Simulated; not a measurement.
Effect of N → O on Mg2VN3

Take Mg2VN3 (space group Cmc2_1, No. 36; a = 9.889 Å, b = 5.812 Å, c = 4.981 Å; a cell from a computed database, its experimental status unchecked) as the base.

Modification: O takes the place of N on all its sites; the structure is relaxed again.

Calculations: PBEsol/PAW, spin-orbit coupling left out. k-mesh 8×8×8 (Γ-centred); smearing 0.05 eV (Fermi–Dirac), for the changed cell.

```yaml
density: 3.44 g/cm³ (base 3.28 g/cm³)
space_group: Cmc2_1 (No. 36) (base Cmc2_1 (No. 36))
shortest_interatomic_distance: 3.601 bohr (base 3.336 bohr)
band_gap: "zero (an upper bound: an edge found on the path is not a true extremum; the base alone) (base 1.89 eV)"
magnetic_state: ferromagnetic (base non-magnetic)
largest_site_moment: 1.71 μB (base 0.00 μB)
```

The magnetic state is the one reached from the starting moments; the real material's order can differ, and small cells can't hold many antiferromagnetic ones. No phonon test of stability was made. As relaxed here, Mg2VO3 is a hypothetical phase, not in the database extracts checked. Starting moments died away, wholly or in part, for the base; another magnetic solution may exist. No Hubbard U is applied, and correlation can decide whether such a compound is a metal. Spin-polarised in the final run: Mg2VO3; the other runs are not.
